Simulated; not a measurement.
This concerns the energy change on adding 2 CH3 to slab B from C2H6 (gas). Reaction: cell B + C2H6 (gas) → cell A. A negative value means that the right-hand side lies lower.

Cell A: a slab of HfO2 (P2₁/c) cut along (1 1 -1), 48 atoms, oblique cell of 7.33 × 6.78 Å (44.6 Å²), symmetry P1 within 0.02 Å, 12.4 Å thick under 14 Å of vacuum, in-plane vectors held at the crystal's; planes from bottom to top: O | Hf4O4 | O3 | Hf4O8 | O3 | Hf4O4 | O | C3H8 | H, its two faces unlike (dipole correction applied); added, foreign or displaced atoms, above the top plane: CH3 with no covalent bond to the solid, its nearest contacts C···Hf 2.98 Å and C···O 2.98–3.19 Å; CH3 with no bond to the solid, its C 4.21 Å from the nearest Hf and somewhat closer to an O; CH3 held weakly, C···Hf 2.89 Å; against B it holds 2 CH3 more; all three CH3 stay radicals with their unpaired electrons, so that the reaction mostly breaks the C–C bond of C2H6 without making strong bonds to the surface; spin state with PBE: parallel moments, net moment 3.0 μB a cell, k-point mesh 4×4×1.
```xyz
48
Lattice="7.3349 0.0000 0.0000 2.9996 6.0840 0.0000 0.0000 0.0000 26.5379" Properties=species:S:1:pos:R:3 pbc="T T T"
Hf     5.0811     1.0172     8.7357
Hf     6.4696     3.8144     9.2385
Hf     1.6606     0.7094     9.2727
Hf     2.5393     4.1282     8.9893
O      3.5053    -0.0334     9.9873
O      8.0522     4.8435     8.2770
O      8.3364     2.6719     9.7820
O      3.0642     2.0128     8.3700
O      5.9633     2.5292     7.8155
O      5.4607     2.1806    10.3220
O      4.5921     4.6784     8.8957
O      7.0390     0.1973     8.8106
Hf     8.6824     2.7776    11.8804
Hf    10.1622     5.6946    12.5997
Hf     5.2535     2.5325    12.3633
Hf     6.2678     5.9246    12.1348
O      7.2193     1.8038    13.1431
O      1.2944     0.5777    11.3505
O      4.6903     4.5152    12.9191
O      6.8199     3.9402    11.5779
O      2.4533     4.4133    10.9764
O      9.0565     4.0636    13.4796
O      5.2553     0.3503    12.3811
O      3.2583     2.0290    12.1152
Hf     5.0442     4.6301    15.2185
Hf     3.4285     1.3602    15.7770
Hf     8.9662     4.3287    15.4584
Hf     6.8526     1.6479    15.2610
O      3.4481     3.6476    16.1963
O      5.0116     2.4028    14.5296
O      5.4060     0.2952    16.0751
O      3.1777     5.7926    14.6961
O      3.0679     0.1758    14.1813
O      5.5217     5.9090    16.6832
O      1.5018     2.1741    15.6063
O      6.9206     3.7681    15.6056
C      3.7241     2.0093    18.6678
H      4.4757     2.7902    18.5920
H      2.6788     2.3023    18.7153
H      4.0002     1.0108    18.9995
C      7.4336     4.5795    19.3697
H      1.1838     4.6594    19.4032
H      6.8808     4.8776    18.4791
H      6.9068     4.2249    20.2525
C      7.2721     1.2546    18.0881
H      7.4110     2.3084    18.3409
H      6.3863     0.7559    18.4673
H      8.1319     0.6602    17.7671
```

Cell B: a slab of HfO2 (P2₁/c) cut along (1 1 -1), 40 atoms, oblique cell of 7.33 × 6.78 Å (44.6 Å²), symmetry P1 within 0.02 Å, 11.0 Å thick under 16 Å of vacuum, in-plane vectors held at the crystal's; planes from bottom to top: O | Hf4O4 | O3 | Hf4O8 | O3 | Hf4O4 | O | CH3, its two faces unlike (dipole correction applied); added, foreign or displaced atoms, above the top plane: CH3 held weakly as a radical, C···Hf 2.86 Å; spin state with PBE: net moment 1.0 μB a cell, k-point mesh 4×4×1.
```xyz
40
Lattice="7.3349 0.0000 0.0000 2.9996 6.0840 0.0000 0.0000 0.0000 26.5379" Properties=species:S:1:pos:R:3 pbc="T T T"
Hf     4.9659     1.0143     8.8763
Hf     6.3544     3.8117     9.3807
Hf     1.5450     0.7059     9.4150
Hf     2.4220     4.1239     9.1252
O      3.3894    -0.0366    10.1305
O      7.9354     4.8413     8.4158
O      8.2203     2.6702     9.9184
O      2.9492     2.0104     8.5107
O      5.8458     2.5281     7.9564
O      5.3526     2.1726    10.4638
O      4.4752     4.6733     9.0432
O      6.9250     0.1930     8.9443
Hf     8.5659     2.7794    12.0169
Hf    10.0456     5.6824    12.7355
Hf     5.1281     2.5368    12.5029
Hf     6.1516     5.9259    12.2816
O      7.1034     1.8024    13.2758
O      1.1737     0.5798    11.4906
O      4.5766     4.5209    13.0468
O      6.7068     3.9395    11.7212
O      2.3308     4.4116    11.1147
O      8.9510     4.0434    13.6374
O      5.1384     0.3458    12.5351
O      3.1431     2.0293    12.2379
Hf     4.9274     4.6461    15.3687
Hf     3.3081     1.3669    15.9464
Hf     8.8523     4.3417    15.6210
Hf     6.7405     1.6604    15.3466
O      3.3291     3.6428    16.3353
O      4.8840     2.4064    14.6571
O      5.3531     0.3355    16.2536
O      3.0644     5.7928    14.8241
O      2.9433     0.1989    14.3273
O      5.4096     5.9070    16.8200
O      1.3529     2.1755    15.8473
O      6.8056     3.7797    15.7199
C      3.8360     1.7582    18.7342
H      4.3483     2.7171    18.7091
H      2.7702     1.7392    18.9533
H      4.4055     0.8396    18.8455
```

Reference: an isolated C2H6 molecule (singlet) in a box of 13 × 13 × 14 Å.

All numbers come from an electronic-structure code, plane waves with PAW, the program's default PAW set, cutoff 420 eV. The structures are at rest with PBE, within the held lattices; other levels are single points on them. HSE06 runs on coarser k-point meshes, mended by the PBE difference between the two meshes. Neutral cells; Fermi-Dirac smearing of at most 0.05 eV in the solids, energies taken to zero width. The lattices are those relaxed with PBE, so at other levels the solids can be strained, which adds to the spread. Larger cells are relaxed from a start prepared with the learned potential CHGNet, on a coarser mesh till forces fall under 0.03 eV/Å, which some starts already meet. A dispersion term (D3(BJ), or D4 for r2SCAN) was computed beside these levels and is taken off wherever the name lacks it. The PAW files were made for PBE and serve at the other functionals too. Space groups of crystals are read within 0.01 Å. Nuclei at rest; no vibrational terms. The structures are the rest points that the relaxations reached, not proven lowest. Spin-orbit coupling is left out. Spin states are those reached from the starting moments, not proven ground states. No correction for cell size.

Problem. What value does HSE06 give?

Solution. 3.94 eV, for cell B + C2H6 (gas) → cell A.

Problem. What do the other levels give, and how wide is the spread?

Solution. 
```tsv
Level	value (eV)	less HSE06
PBE	3.99	0.05
```

The levels shown span 0.05 eV, from HSE06 (3.94) to PBE (3.99).
